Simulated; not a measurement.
A structure of (Ta,Nb)ON alloy cell NbTaN2O2 (baddeleyite start) off equilibrium:

```xyz
24
Lattice="4.1548 0.0000 5.1748 -5.0279 5.0828 -0.0008 -5.0279 -5.0828 -0.0008" Properties=species:S:1:pos:R:3 pbc="T T T"
Ta    -4.1850     2.3025     3.7019
Ta    -4.1850    -2.7804     3.7019
Nb    -1.7260     2.7863     1.4634
Nb    -1.7260    -2.2966     1.4634
Nb     2.8654    -0.2448     4.0512
Nb    -2.1625    -0.2448     4.0504
Ta    -3.7485     0.2390     1.1149
Ta    -8.7764     0.2390     1.1141
N      1.3952    -1.3095     5.0292
N     -3.6327    -1.3095     5.0285
N     -2.2847     1.2835     0.1469
N     -7.3126     1.2835     0.1462
N     -2.7212     1.2579     2.7339
N     -2.7212    -3.8250     2.7339
N     -3.1962     3.8510     2.4414
N     -3.1962    -1.2319     2.4414
O     -4.9974     1.6748     1.7817
O     -4.9974    -3.4080     1.7817
O     -0.8770     3.3966     3.3975
O     -0.8770    -1.6863     3.3975
O     -5.4684    -0.8552     0.8098
O     -0.4405    -0.8552     0.8105
O     -5.4339     0.8666     4.3687
O     -0.4060     0.8666     4.3695
```

These are PBE (plane waves to 420 eV, PAW) values and carry that method's errors. Spin–orbit coupling is left out; the runs are not spin-polarised. Its k-point mesh 4×4×4, Fermi–Dirac width 0.01 eV.

**Question.** What forces act on the atoms (eV/Å, in the order given), and what is the pressure?

**Answer.** 
| atom | Fx | Fy | Fz |
|---|---|---|---|
| Ta1 | -0.100 | -0.146 | 0.195 |
| Ta2 | -0.100 | -0.146 | 0.195 |
| Nb3 | 0.155 | -0.171 | -0.235 |
| Nb4 | 0.155 | -0.171 | -0.235 |
| Nb5 | 0.155 | 0.171 | -0.235 |
| Nb6 | 0.155 | 0.171 | -0.235 |
| Ta7 | -0.100 | 0.146 | 0.195 |
| Ta8 | -0.100 | 0.146 | 0.195 |
| N9 | 0.112 | 0.107 | 0.289 |
| N10 | 0.112 | 0.107 | 0.289 |
| N11 | 0.351 | 0.406 | -0.181 |
| N12 | 0.351 | 0.406 | -0.181 |
| N13 | 0.351 | -0.406 | -0.181 |
| N14 | 0.351 | -0.406 | -0.181 |
| N15 | 0.112 | -0.107 | 0.289 |
| N16 | 0.112 | -0.107 | 0.289 |
| O17 | -0.219 | 0.009 | 0.043 |
| O18 | -0.219 | 0.009 | 0.043 |
| O19 | -0.300 | 0.300 | -0.113 |
| O20 | -0.300 | 0.300 | -0.113 |
| O21 | -0.300 | -0.300 | -0.113 |
| O22 | -0.300 | -0.300 | -0.113 |
| O23 | -0.219 | -0.009 | 0.043 |
| O24 | -0.219 | -0.009 | 0.043 |

Pressure: -2.90 GPa.
